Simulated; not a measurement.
O vacancy (broken-bond start) in wurtzite ZnO (start: the O site; a neighbour pushed 0.95 Å away from the vacancy; 96-site cell, 2×2×2 shifted sampling). Calculation: PBE, PAW (plane waves to 420 eV). Total energies of the localised charge states, counted from that of charge +2, and their image corrections (point charge with alignment); the host's valence-band maximum lies at 6.706 eV on the cells' energy zero and its gap is 0.74 eV.

```
charge         moment (μB)  E − E(first) (eV)  correction (eV)
------  ------------------  -----------------  ---------------
+2      not spin-polarised              0.000            0.482
+1                     1.0              8.057            0.104
0       not spin-polarised             15.327            0.000
```

**Question.** Derive the transition levels above the valence-band maximum and say which of them are thermodynamic.

**Answer.** A level is the Fermi energy at which two charges have equal formation energy: ε(q/q′) = [E(q′) + corr(q′) − E(q) − corr(q)] / (q − q′) − E_VBM.
ε(+2/+1) = [(8.057 + 0.104) − (0.000 + 0.482)] / 1 − 6.706 = 0.97 eV
ε(+1/0) = [(15.327 + 0.000) − (8.057 + 0.104)] / 1 − 6.706 = 0.46 eV
Neither is thermodynamic: ε(+2/+1) lies above ε(+1/0), so charge +1 is never the lowest (negative U). The stable charge changes directly from +2 to 0, at the level midway between the two, which lies just below the top of the 0.74 eV gap, too close to it to count as safely inside. The levels hold to tenths of an eV in this cell. Charges with a result: +2, +1, 0. Others weren't obtained, and one of them could lie lower, also by skipping a charge. The geometries come from one start. Flagged in the runs: a host whose relaxation on this sampling wasn't shown to rest, a strain field that reaches the edge of the cell.
